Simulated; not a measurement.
Starting structure for Cu on the 1x1 (111) surface of fcc Ni, ferromagnetic, one in a 2x2 cell, started at the site 'hollow Ni-Ni-Ni over Ni at depth 4.0 Å'.

```yaml
crystal:
  lattice:
    - [4.97715, 0.00000, 0.00000]
    - [-2.48857, 4.31034, 0.00000]
    - [0.00000, 0.00000, 25.50000]
  atoms:
    - { symbol: Ni, position: [0.16667, 0.33333, 0.38155] }
    - { symbol: Ni, position: [0.16667, 0.83333, 0.38155] }
    - { symbol: Ni, position: [0.66667, 0.33333, 0.38155] }
    - { symbol: Ni, position: [0.66667, 0.83333, 0.38155] }
    - { symbol: Ni, position: [0.33333, 0.16667, 0.46024] }
    - { symbol: Ni, position: [0.33333, 0.66667, 0.46024] }
    - { symbol: Ni, position: [0.83333, 0.16667, 0.46024] }
    - { symbol: Ni, position: [0.83333, 0.66667, 0.46024] }
    - { symbol: Ni, position: [0.00000, 0.00000, 0.53976] }
    - { symbol: Ni, position: [0.00000, 0.50000, 0.53976] }
    - { symbol: Ni, position: [0.50000, 0.00000, 0.53976] }
    - { symbol: Ni, position: [0.50000, 0.50000, 0.53976] }
    - { symbol: Ni, position: [0.16667, 0.33333, 0.61845] }
    - { symbol: Ni, position: [0.16667, 0.83333, 0.61845] }
    - { symbol: Ni, position: [0.66667, 0.33333, 0.61845] }
    - { symbol: Ni, position: [0.66667, 0.83333, 0.61845] }
    - { symbol: Cu, position: [0.33333, 0.16667, 0.70473] }
```

Calculation: PBE (plane waves to 420 eV, PAW).

Slab: 17 atoms, 6.0 Å thick at the start under the adsorbate (thin: gaps and levels are the slab's own); k 7x7x1, smearing 0.1 eV, dipole-corrected; 8 atoms held, the rest relaxed; symmetry of the start imposed; spin-polarised, no spin-orbit, no U, no dispersion correction. Held atoms (counted from 1): 1, 2, 3, 4, 5, 6, 7, 8.

**Question.** Which atoms move most when this structure relaxes, how far, and what energy is gained?

**Answer.** the energy falls by 0.30 eV. The run ends with a moment of 10.4 μB a cell. At the end it is bonded to 3 Ni. In PBE it is, or lies within 0.03 eV of, the lowest of the starts that converged. Moves over a fifth of the largest (Å, atoms counted from 1):

```json
[
 {"atom": "Cu17", "Δx": "0.00", "Δy": "0.00", "Δz": "-0.33"}
]
```

Path of the relaxation:

| step | E − E_final (eV) | largest force component (eV/Å) |
|---|---|---|
| 1 | 0.303 | 1.542 |
| 2 | 0.059 | 0.780 |
| 3 | 0.009 | 0.302 |
| 4 | 0.002 | 0.081 |
| 5 | 0.000 | 0.003 |
